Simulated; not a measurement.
Worked calculations on one periodic cell of amorphous selenium (Se64): Se64, 64 atoms, volume 1896.6 Å³, made by a melt-quench on the CHGNet potential and relaxed with DFT. It is a model cell: composition and starting density were chosen by hand, and all elements were melted together. Level of theory: PBE, scalar-relativistic without spin-orbit coupling, PAW (unnamed code default set, large-core Se) (plane waves to 420 eV). Sampling: a 2×2×2 Γ-centred mesh; Fermi-Dirac width 0.05 eV; no spin polarisation. Its volume was held where the quench left it, its shape was held as a cube, and it stands at a mean pressure of 1.7 GPa with stress components up to 2.0 GPa; the relaxation ran on one k-point at (1/4, 1/4, 1/4). Its density is the set one, 4.425 g/cm³. The cell is small and was quenched far faster than a real film, so it is one sample of the glass.

Neighbours within Se-Se 2.70 Å count as bonded. Counted neighbours: Se: 1 with 1, 62 with 2, 1 with 3.

Question: Set the mean coordination against the 8 − N rule, and count mechanical constraints (r/2 for stretching, 2r − 3 for bending at each atom with r ≥ 2) against the 3 degrees of freedom.

Answer: The rule gives (64 × 2)/64 = 2.00; the cell has 128/64 = 2.00. Summing the constraints over the counted atoms gives 129.0/64 = 2.02 per atom, so by this count the network is floppy. The count takes every angle as intact, which overstates rigidity where angles are soft (at over-coordinated atoms).

The cell was scaled and its atoms relaxed again at each volume (one k-point at (1/4, 1/4, 1/4)): 1839.7 Å³, 2.07 GPa; 1896.6 Å³, 1.65 GPa; 1953.5 Å³, 1.30 GPa.

Question: Estimate the bulk modulus over this range from B = −dP/d ln V.

Answer: Between the ends: −(1.30 − 2.07) / ln(1953.5/1839.7) = 13 GPa, a mean over the range at 0 K with the atoms relaxed.
